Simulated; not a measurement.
Consider a (10-10) superlattice of 4 layers of InP and 4 of CdS (both in the wurtzite type), in-plane lattice that of InP; the cell holds In8P8Cd8S8 (InP held in this type, which need not be the stable form). Offsets are the edge of CdS less that of InP.

Values marked by level come from PBE (plane waves to 420 eV, PAW); HSE06 (plane waves to 420 eV, PAW). Geometries and values that name no level are of the first. Spin–orbit coupling is left out; PBE gaps are too small against experiment. Its k-point mesh 6×4×1, Fermi–Dirac width 0.01 eV. HSE06 ran on meshes of its own (5×3×3); its edges and gaps are taken over the mesh and over extra points off it, mostly where PBE has its edges.

Q: Predict its period, gap and band alignment.

A: 
* **period**: 29.04 Å
* **in-plane lattice vector**: 4.208 Å
* **strain of bulk CdS held on this lattice, in plane and along the normal**: +0.27 and +1.06 %, then -0.65 %
* **PBE gap of the superlattice over the mesh and listed points off it**: 0.46 eV
* **valence offset, CdS less InP (PBE)**: -0.72 eV
* **valence offset, CdS less InP (HSE06 edges on the PBE line-up)**: -0.96 eV
* **conduction offset, CdS less InP (HSE06 edges on the PBE line-up)**: -0.15 eV
* **alignment (HSE06 edges on the PBE line-up)**: type II (staggered)
